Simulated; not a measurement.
A computed series for BaZrO3: response to strain

Start from BaZrO₃ in the cubic perovskite structure (space group Pm-3m, No. 221).

```
BaZrO3
1.0
    4.18064     0.00000     0.00000
    0.00000     4.18064     0.00000
    0.00000     0.00000     4.18064
Ba Zr O
1 1 3
Cartesian
  0.00000   0.00000   0.00000
  2.09032   2.09032   2.09032
  2.09032   0.00000   2.09032
  0.00000   2.09032   2.09032
  2.09032   2.09032   0.00000
```

Cartesian axes are those of the cell as printed.

Strains are applied to the cell and any free atomic positions relax.

Level of theory: Kohn–Sham DFT with the PBEsol functional, run with PAW and 420 eV plane waves, without spin-orbit coupling.

Notes on the quantities. energy relative to the base: free energy F; band gap: an upper bound: an edge found on the path is not a true extremum; the base alone.

```
case                            energy relative to the base  band gap  volume per atom
------------------------------  ---------------------------  --------  ---------------
base                                             0 meV/atom   3.17 eV         14.61 Å³
uniaxial strain ε_zz = −3.00 %                 +15 meV/atom   3.12 eV         14.18 Å³
uniaxial strain ε_zz = −2.40 %                +9.2 meV/atom   3.13 eV         14.26 Å³
uniaxial strain ε_zz = −1.80 %                +5.0 meV/atom   3.14 eV         14.35 Å³
uniaxial strain ε_zz = −1.20 %                +2.2 meV/atom   3.15 eV         14.44 Å³
uniaxial strain ε_zz = −0.60 %                +0.5 meV/atom   3.16 eV         14.53 Å³
```

No phonon test of stability was made.
